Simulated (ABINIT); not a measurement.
A user runs ABINIT on SiO₂ (P3_221, 9 atoms in the cell) and asks whether the run is sound. The aim is a self-consistent single point with DFT, LDA (PW92), plane waves, PAW (JTH v2.0 LDA PAW).

Cell that was meant: a = 5.0213 Å, b = 5.0213 Å, c = 5.5473 Å, α = 90.00°, β = 90.00°, γ = 120.00°.

Part of the input:

```
pawovlp -1
ixc 7
occopt 3
tsmear 0.02
nband 31
kptopt 1
ngkpt 4 4 3
```

Log, with long lists cut:

```
 Symmetries : space group P3_2 2 1 (#154); Bravais hP (primitive hexag.)

 -outvars: echo values of preprocessed input variables --------
   [... lines left out ...]

 Coarse grid specifications (used for wave-functions):

 getcut: wavevector=  0.0000  0.0000  0.0000  ngfft=  45  45  48
         ecut(hartree)=     23.997   => boxcut(ratio)=   2.07641

 Fine grid specifications (used for densities):

 getcut: wavevector=  0.0000  0.0000  0.0000  ngfft=  60  60  72
         ecut(hartree)=     47.995   => boxcut(ratio)=   2.02757

   1.87334636E+03                                ecore*ucvol(ha*bohr**3)

_setup2: Arith. and geom. avg. npw (full set) are    4589.438    4589.419
--- !BeginCycle
solver: {iscf: 17, nstep: 100, nline: 4, wfoptalg: 10, }
tolerances: {tolvrs: 1.00E-11, }
...

     iter   Etot(hartree)      deltaE(h)  residm     nres2
 ETOT  1  -109.66515374697    -1.097E+02 4.252E-02 1.409E+02
 ETOT  2  -109.47321841618     1.919E-01 7.358E-03 5.444E+01
 ETOT  3  -109.41493576841     5.828E-02 1.372E-03 2.982E+00
 ETOT  4  -109.41336534182     1.570E-03 6.487E-04 4.463E-02
 ETOT  5  -109.41358449874    -2.192E-04 3.277E-04 6.413E-03
   [... 8 lines left out ...]
 ETOT 14  -109.41364212838    -1.047E-09 6.264E-05 2.070E-10
 ETOT 15  -109.41364212871    -3.324E-10 9.571E-06 3.096E-11
 ETOT 16  -109.41364212882    -1.065E-10 1.296E-05 3.716E-11
 ETOT 17  -109.41364212886    -3.769E-11 1.954E-06 4.390E-12
 At SCF step   17       nres2   =  4.39E-12 < tolvrs=  1.00E-11 =>converged.

 Cartesian components of stress tensor (hartree/bohr^3)
  sigma(1 1)=  4.58092161E-04  sigma(3 2)=  0.00000000E+00
  sigma(2 2)=  4.58092162E-04  sigma(3 1)=  0.00000000E+00
  sigma(3 3)=  4.76431407E-04  sigma(2 1)=  1.07387123E-13

 ----iterations are completed or convergence reached----

 reduced coordinates (array xred) for    9 atoms
       0.000000000000      0.468800000000      0.333333333333
       0.531200000000      0.531200000000      0.000000000000
       0.468800000000      0.000000000000      0.666666666667
       0.144540000000      0.731440000000      0.547820000000
       0.268560000000      0.413100000000      0.214486666667
   [... lines left out ...]
 Fermi (or HOMO) energy (hartree) =   0.14003   Average Vxc (hartree)=  -0.34895
 Fermi (or HOMO) energy (eV) =   3.81052   Average Vxc (eV)=  -9.49545
   [... lines left out ...]
total_energy        : -1.09413642403856E+02
total_energy_eV     : -2.97729662297209E+03
...

-Cartesian components of stress tensor (GPa)         [Pressure= -1.3657E+01 GPa]
- sigma(1 1)=  1.34775344E+01  sigma(3 2)=  0.00000000E+00
- sigma(2 2)=  1.34775344E+01  sigma(3 1)=  0.00000000E+00
- sigma(3 3)=  1.40170936E+01  sigma(2 1)=  3.15943769E-09

 Calculation completed.
```

Task: Is anything amiss in this input, and did it matter?

Result: The results can be used. The input holds an energy in the wrong unit, which can do harm: a bare number is read in the key's own unit, and eV, Ry (13.6 eV) and Ha (27.2 eV) lie far apart, so the setting ends up far from the one that was meant. Here it did none. The run converged in 17 iterations, and against the sound input the free energy hardly moves (within 1 meV/atom), the pressure moves little (-13.74 to -13.66 GPa), the largest force hardly changes (0.761 to 0.757 eV/Å) and the gap on the mesh hardly changes (5.232 to 5.233 eV).

An input that runs soundly differs in these lines (not the only fix; some lines may just follow from the change or write a value another way):
```diff
-tsmear 0.02
+tsmear 0.00073499
```

With that input, the run converged in 17 iterations: free energy E − TS -2977.29 eV; top of the valence band (on the code's own zero) 0.29 eV; gap on the k-point mesh 5.23 eV; pressure -13.74 GPa; largest force (vector length) 0.761 eV/Å (DFT, LDA (PW92), plane waves, PAW (JTH v2.0 LDA PAW)).

On the sound input: the starting cell comes from a database of computed structures (which also holds hypothetical and non-ambient phases and stackings), without a prior relaxation at this level. Its lattice was rescaled by a random factor within 2.5 % of one. With a pressure of about -14 GPa the cell is away from its equilibrium volume at this level.

These are the values that this program gave, and no reference: the one-centre exchange-correlation terms come from a truncated expansion.
